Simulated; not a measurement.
The slab is Si(100) 2x1 dimer surface, one row of 4 dimers, 5 layers, bottom layer H-capped and fixed, every top atom capped by H; cell 7.7 x 15.3 Å; two neighbouring H replaced by SH; about 5 Å thick over the host's atoms, 24 atoms held; the lower dihydride is canted and the layers over it are shifted sideways by a few tenths of an Å, alike in all states. Calculation: PBE-D3(BJ) (plane waves to 420 eV, PAW). Sampling: 2x1x1 k points. The slab states were run without spin polarisation. No Hubbard U. Results hold for this slab, coverage and mesh. Barriers come from a climbing-image nudged elastic band between relaxed ends, or a saddle search from its top (force threshold 0.05 eV/Å), without zero-point or thermal terms. The saddle order is not shown. The ends were relaxed from one prepared geometry each.

Step: the surface fragment of DMZ exchanges a second ligand with a neighbouring S-H group, starting from the surface left by an earlier step (DMZ exchanges a ligand with a surface S-H group and alkane forms), after CH4 has left.

Start:

```
atom     x (Å)  y (Å)   z (Å)
------  ------  -----  ------
Si(32)   1.683  8.319   7.551
S(62)   -2.999  8.379   9.704
S(64)    0.866  8.478   9.586
H(65)    1.865  7.746  10.154
Zn(a0)  -1.327  6.936  10.029
C(a5)   -0.686  5.310  10.879
H(a6)   -1.258  5.146  11.803
H(a7)   -0.841  4.445  10.223
H(a8)    0.380  5.380  11.126
```

End:

```
atom     x (Å)  y (Å)   z (Å)
------  ------  -----  ------
Si(32)   1.672  8.313   7.587
S(62)   -3.096  8.271   9.692
S(64)    1.191  8.312   9.692
H(65)    0.169  5.706  11.181
Zn(a0)  -0.953  8.272   9.524
C(a5)   -0.794  5.213  11.354
H(a6)   -1.387  5.792  12.071
H(a7)   -1.345  5.137  10.409
H(a8)   -0.622  4.207  11.752
```

Q: Give the geometry at the top of the path.

A: 
```
atom    x (Å)  y (Å)  z (Å)
------  -----  -----  -----
Si(32)   1.65   8.33   7.58
S(62)   -3.21   8.43   9.72
S(64)    1.05   8.53   9.65
H(65)    0.51   7.06  10.06
Zn(a0)  -1.19   7.62   9.76
C(a5)   -0.41   5.88  10.59
H(a6)   -0.93   5.94  11.56
H(a7)   -0.88   5.11   9.97
H(a8)    0.61   5.54  10.81
```
It lies 0.94 eV over the start.

Here DMZ is dimethylzinc.
